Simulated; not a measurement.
The program is run on a (001) slab of GaSb (cut from a hypothetical CsCl-type crystal, not from GaSb's zincblende phase; 4 atoms in the cell), and the run fails. The aim is a self-consistent single point with DFT, LDA (PW92), plane waves, default PAW files made with PBE.

Cell that was meant: a = 3.2485 Å, b = 3.2485 Å, c = 16.9930 Å, α = 90.00°, β = 90.00°, γ = 90.00°.

Part of the input:

Input:
```yaml
  dipole_correction: true
scf:
  occupations: { method: cold, width: 0.0037 Ry }
  max_iter: 2
output:
  forces: true
  eigenvalues: true
```

Output, abridged:

```
SCF iter   1: F=—  HF=-20083.706423 eV  |F-HF|=—  |Δ(HF+E_count)|=         —  Δρ=4.86e-3  dr2=5.72e-2  ethr=1.77e-3  p=-0.023 e·Å  D=-2.28e-2 V/Å  ΔV_dip=0.39 eV  dr2_dipole=2.63e-2  V_vac-E_F(+/−)=4.73/4.34 eV  ⟨swp⟩=6.7  Hψ=2258  notcnv=0
all-band conjugate gradients solve this SCF's bands
efield: sawtooth ramp at fractional position 0.9500 (placed from the atoms, in the widest stretch of the axis that holds none …
   [... lines left out ...]
WARN: efield: at this solve's end the planar-averaged density reaches 4.92e-5 e/Å³ inside the ramp window [0.8912, 0.1088] (bound 1e-5 e/Å³) …
Error: did not converge after 2 iterations: dr2 = 3.07e-2 (threshold 1.00e-7), under the density mixer `msr1`, which `scf.mixing.algorithm: auto` chose by the deck's other keys (type `scf.mixing.algorithm: msr1` to keep it); raise `scf.max_iter`, which need not help a stalled SCF, or adjust the mixing (`scf.mixing`) or, under a smearing, its width (`scf.occupations.width`, in either direction: another width is another result); this SCF holds its density and magnetisation to the symmetry operations that it keeps, and cannot end on a state that breaks one of them: if the state sought breaks one, re-run with `crystal.symmetry.detect: false`, without `crystal.symmetry.time_reversal: [...]
```

**Question.** What is wrong, and how is it fixed?

**Answer.** The fault is an iteration limit that is too low. The loop is cut before its threshold is met, so whatever is printed at the end is not self-consistent. To fix it, raise the limit, or leave it to the default. The run ended unconverged after 2 iterations.

An input that runs soundly differs in these lines (not the only fix; some lines may just follow from the change or write a value another way):
```diff
-  max_iter: 2
```

With that input, the run converged in 14 iterations: free energy E − TS (on the zero of these files) -20083.6961 eV; Fermi level (on the code's own zero) 3.17 eV; largest force (vector length) 1.386 eV/Å (DFT, LDA (PW92), plane waves, default PAW files made with PBE).

On the sound input: the starting cell was generated: these elements placed on a structure prototype, without a prior relaxation; it need not be a known phase or ordering of this composition. The slab is cut from that crystal, and its faces are unrelaxed. Its lattice was rescaled in the plane by a random factor within 2.5 % of one. Forces in this geometry exceed 1 eV/Å. The warning on the density inside the ramp window stays in the converged run: the higher iteration limit does not cure it. Without a gap this mesh is coarse (it stands for a supercell whose shortest in-plane vector is 16 Å).
